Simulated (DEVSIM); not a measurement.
Structure: InP n+/n-/n+ resistor, at 350 K.

| layer (left to right) | material | thickness (μm) | Nd (cm⁻³) | τn (s) | τp (s) |
|---|---|---|---|---|---|
| 1 | InP | 0.490 | 1.5e17 | 1.6e-8 | 1.6e-8 |
| 2 | InP | 3.40 | 2.1e13 | 1.6e-8 | 1.6e-8 |
| 3 | InP | 0.390 | 2.1e17 | 1.6e-8 | 1.6e-8 |

Left contact: ohmic. Right contact: ohmic. Voltage is applied to the left contact. Recombination: SRH at mid-gap. Mobility is μmin + (μ − μmin)/(1 + (N/Nref)^α).

This is a model device: material constants are rounded textbook-type values typed into the input, and sizes, dopings and lifetimes were drawn at random. Values at 300 K; Nc and Nv go as T^1.5, mobilities as T to minus their exponent, the gap by Varshni's rule with the affinity fixed.

| parameter | InP |
|---|---|
| gap (eV) | 1.344 |
| affinity (eV) | 4.38 |
| permittivity | 12.5 |
| Nc (cm⁻³) | 5.7e17 |
| Nv (cm⁻³) | 1.1e19 |
| μn (cm²/Vs) | 5200 |
| μp (cm²/Vs) | 170 |
| μn,min | 400 |
| μp,min | 10 |
| Nref,n | 3e17 |
| Nref,p | 4.9e17 |
| αn | 0.47 |
| αp | 0.62 |
| T exponent of μn | 2 |
| T exponent of μp | 2 |
| Varshni α (eV/K) | 0.000363 |
| Varshni β (K) | 162 |

Model (solved in DEVSIM): 1D drift-diffusion, Boltzmann statistics, complete ionisation; no tunnelling, impact ionisation, image-force lowering or self-heating.

Task: Tabulate band edges, carrier densities and field at 1.15 V on the left contact.

Result: Energies count from the Fermi level of the right contact; mesh points crowd at the junctions.

```tsv
x (μm)	Ec (eV)	Ev (eV)	n (cm⁻³)	p (cm⁻³)	field (V/cm)
0.000	-1.103	-2.431	1.5e17	< 1e2	≈ 0
0.02899	-1.103	-2.431	1.5e17	< 1e2	≈ 0
0.08943	-1.103	-2.431	1.5e17	< 1e2	≈ 0
0.2154	-1.103	-2.430	1.5e17	< 1e2	≈ 0
0.3956	-1.103	-2.430	1.5e17	< 1e2	17
0.4586	-1.100	-2.428	1.4e17	< 1e2	2100
0.4889	-1.074	-2.402	5.8e16	< 1e2	21000
0.5322	-1.011	-2.339	7.3e15	< 1e2	10000
0.6146	-0.947	-2.275	9.4e14	< 1e2	6600
0.7855	-0.842	-2.170	1.2e14	< 1e2	5900
1.181	-0.619	-1.946	1.0e14	< 1e2	5400
2.504	-0.018	-1.346	1.5e14	210	3500
3.284	0.181	-1.147	3.0e14	15000	1400
3.632	0.197	-1.131	8.0e14	25000	-850
3.815	0.151	-1.177	4.7e15	5300	-5600
3.870	0.103	-1.224	2.3e16	1100	-14000
3.895	0.055	-1.273	1.2e17	220	-16000
3.930	0.038	-1.290	2.1e17	110	-630
4.038	0.037	-1.291	2.1e17	< 1e2	≈ 0
4.168	0.037	-1.291	2.1e17	< 1e2	≈ 0
4.237	0.037	-1.291	2.1e17	< 1e2	≈ 0
4.280	0.037	-1.291	2.1e17	< 1e2	≈ 0
```
